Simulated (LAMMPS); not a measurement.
Consider a straight 1/2<110> 60° mixed dislocation in C (diamond structure), in a cylinder of radius 90 Å (10304 atoms, line period 2.73 Å) whose rim holds the anisotropic elastic field, partials started 4 glide steps apart, in the glide set (0 K).

Model: classical force field (static), pair style gw, file SiC.gw (LAMMPS).

Burgers vector length 2.730 Å; C11, C12, C44 = 224, 155, 134 GPa.

- energy factor K of E = K b²/(4π) ln(r/b) + E_core, from anisotropic elasticity: 106 GPa
- core energy at radius b: 0.60 eV/Å
- cost: about 40 core-minutes (a rough figure)

Potential: file SiC.gw of the LAMMPS distribution.

Caution: a held rim pushes back on a moving core: stresses under about 20 MPa are upper bounds. Caution: the potential SiC.gw is made for SiC, not for the elements: it makes diamond far too soft and its lattice constant (3.86 Å) too long, so the energies here are not those of real diamond. Caution: potentials that reach first neighbours alone give the stacking fault next to no energy, so partial spacings and core energies hang on the start. Caution: a line period of one Burgers vector keeps the cores from the reconstructions that double the period.
